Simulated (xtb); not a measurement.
xtb 6.7.1, GFN1-xTB: Mo(Cp)2(Cl)2 anion ([Cl][Mo+2][Cl].c1cc[cH-]c1.c1cc[cH-]c1), charge -1, multiplicity 2, 23 atoms. The geometry is a generated start, not checked to be a minimum at this level.

```
Quantity                  Result
-----------------  -------------
run flags                 --grad
method                  GFN1-xTB
--acc                1 (default)
--etemp (K)        300 (default)
basis functions               90
valence electrons             71
```

```xyz
23

Mo    -0.4415     0.1648     0.0146
C      1.0390    -1.0253     1.2351
C      0.1720    -2.0285     0.6963
C     -1.0966    -1.8362     1.2486
C     -1.0561    -0.6947     2.0857
C      0.2813    -0.2011     2.1113
H      2.1211    -1.0566     1.1954
H      0.4778    -2.8645     0.0852
H     -1.9618    -2.4652     1.0903
H     -1.8525    -0.3871     2.7548
H      0.6727     0.5070     2.8252
C      0.2824     2.1326    -1.2379
C     -0.4604     1.2437    -2.0518
C      0.2394     0.0035    -2.1200
C      1.3907     0.1360    -1.2958
C      1.4004     1.4561    -0.7428
H      0.0340     3.1698    -1.0583
H     -1.2988     1.5278    -2.6773
H      0.0487    -0.7814    -2.8353
H      2.2377    -0.5397    -1.3016
H      2.2002     1.8925    -0.1633
Cl    -2.6882    -0.3733    -0.8117
Cl    -1.7415     2.0196     0.9531
```

Charge -1 and multiplicity 2 are set for this test and not shown to be the ground state. GFN-xTB has no spin term: --uhf 1 sets the occupations alone.

One run each on 1 thread. Values of broydamp tried: 0.02, 0.05, 0.1, 0.2, 0.4 (default), 0.6, 0.8, 1.

Which value of broydamp needs the fewest SCC iterations, and what happens away from it?

Fewest SCC iterations, within one of each other: 0.2 with 12, 0.4 (default) with 11, 0.6 with 12, 0.8 with 12. The count rises to 18 at 0.02. All converge to one solution.

```csv
broydamp,SCC iterations,end
0.02,18,same solution
0.05,16,same solution
0.1,15,same solution
0.2,12,same solution
0.4 (default),11,same solution
0.6,12,same solution
0.8,12,same solution
1,14,same solution
```
